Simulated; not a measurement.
## Defect calculation: C interstitial in diamond

Method: PBE, PAW (plane waves to 420 eV). Cell: 64 sites, 2×2×2; final energies on a 2×2×2 shifted mesh. Site at the start: void with 4C nearest. Charged cells carry a point-charge image correction with potential alignment at far atoms. Dielectric constants: PBE linear response of the host. Host gap at this level: 4.13 eV. Finite-size and sampling errors can reach tenths of an eV here. The semilocal functional narrows the gap, so deep levels can fall outside it. Spin–orbit coupling is left out. Each state is the lowest found from its start.

Formation energies E_f are given with the Fermi level at the valence-band maximum. Chemical conditions: host crystal and elements as references (Δμ(C) = 0.14 eV; only phases computed here count, gases as isolated molecules at 0 K). Reference phases: C: graphite.

The name describes the start; the neighbours show where the added atom ended.

```json
[
 {"charge": "+2†", "moment (μB)": "not spin-polarised", "point group": "–", "largest move off a lattice site (Å)": "0.64", "neighbours of the added atom at the end (Å)": "C 1.29, C 1.41, C 1.41", "image correction with alignment (eV)": "2.10", "E_f, host crystal and elements as references (eV)": "–", "above the lowest spin state (eV)": "0.00"},
 {"charge": "+1", "moment (μB)": "1.0", "point group": "D2", "largest move off a lattice site (Å)": "0.64", "neighbours of the added atom at the end (Å)": "C 1.28, C 1.41, C 1.41", "image correction with alignment (eV)": "0.65", "E_f, host crystal and elements as references (eV)": "10.65", "above the lowest spin state (eV)": "0.00"},
 {"charge": "0", "moment (μB)": "0 in all, 0.25 on one atom", "point group": "D2d", "largest move off a lattice site (Å)": "0.64", "neighbours of the added atom at the end (Å)": "C 1.30, C 1.41, C 1.41", "image correction with alignment (eV)": "0.00", "E_f, host crystal and elements as references (eV)": "11.50", "above the lowest spin state (eV)": "0.00"},
 {"charge": "0", "moment (μB)": "not spin-polarised", "point group": "D2", "largest move off a lattice site (Å)": "0.64", "neighbours of the added atom at the end (Å)": "C 1.28, C 1.41, C 1.41", "image correction with alignment (eV)": "0.00", "E_f, host crystal and elements as references (eV)": "11.85", "above the lowest spin state (eV)": "0.35"},
 {"charge": "−1", "moment (μB)": "1.0", "point group": "D2", "largest move off a lattice site (Å)": "0.64", "neighbours of the added atom at the end (Å)": "C 1.29, C 1.41, C 1.41", "image correction with alignment (eV)": "0.20", "E_f, host crystal and elements as references (eV)": "14.91", "above the lowest spin state (eV)": "0.00"}
]
```

† Not settled in this cell, so no level is given: charge +2: level within 0.1 eV of a band edge or past it.

Point groups are those of the whole cell at tolerances of 0.03 and 0.1 Å ("near" where only the looser one holds); none is given for unsettled states.

Starting moments that weren't kept: charge 0 began with 2 μB and ended with 0.0.

No other site or start that was run ended lower by more than 0.1 eV.

Transition levels above the valence-band maximum: ε(+1/0) = 0.85 eV; ε(0/−1) = 3.41 eV. On the lower envelope of the bound states, inside the gap: (+1/0) at 0.85 eV; (0/−1) at 3.41 eV.

Flagged in the runs: a doubtful potential alignment, a strain field that reaches the edge of the cell.
